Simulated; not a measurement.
Pt: energy against volume

Pt (fcc, Fm-3m, 15.311 Å³/atom at rest, cube axes along x, y and z) under an equal strain ε along all three axes. r2SCAN in a plane-wave DFT program (PAW, default set), 500 eV, 29×29×29 Γ-centred mesh, Fermi-Dirac smearing 0.10 eV; ions are relaxed within the symmetry of each cell.

Here V stands for volume and E for E less E0.

```csv
volume (Å³/atom),E less E0 (meV/atom),pressure (GPa)
13.974,?,?
14.411,48.76,19.27
14.633,26.41,13.84
14.857,11.12,8.83
15.083,2.46,4.23
15.311,0.00,0.00
15.542,3.35,-3.88
15.775,12.13,-7.42
16.011,25.97,-10.66
16.249,44.53,-13.61
```

Q: Using the third-order Birch-Murnaghan form, a cubic in V^(-2/3), estimate the missing E at V = 13.974 from the other rows, showing the fit.

A: With u = V^(-2/3) - 0.162, the rows have u = 0.006864, 0.005152, 0.003467, 0.001810, 0.000180, -0.001431, -0.003016, -0.004582, -0.006123. Least squares gives E = 0.109 - 704.19·u + 1100896·u² + 5035106·u³. Residuals (row less fit): -0.012, 0.019, 0.010, -0.011, -0.018, -0.006, 0.021, 0.006, -0.009; standard error 0.018 (degrees of freedom: 5). Its minimum lies at u = 0.000319, so V0 = (0.162319)^(-3/2) = 15.29. There d²E/du² = 2211000 and d³E/du³ = 3.021e7, so B0 = (4/9) × 15.29^(-7/3) × 2211000 × 0.160218 = 271 GPa (the last factor turns the table's units into GPa). At the withheld row, u = 0.010366, so E = 0.109 - 704.19 × 0.010366 + 1100896 × 0.010366² + 5035106 × 0.010366³ = 116.713 meV/atom. The calculation gives 116.54 meV/atom, 0.173 meV/atom below the prediction (0.1 % of the range of E in the table). The row lies outside the fitted rows, so this is an extrapolation. From the scatter of the fitted rows alone, a prediction at this place has a standard error of 0.087 meV/atom, so the miss is 2.0 times that.

In a metal these values are sensitive to mesh and smearing; energies are taken to zero smearing, stresses follow the free energy. Other structures, which can take over under pressure, weren't tried. Rows are the converged runs of the series near zero and its far end; series whose fitted rows scatter by over a few per cent of the range, as at a crossing or softening among them, aren't shown in this form.
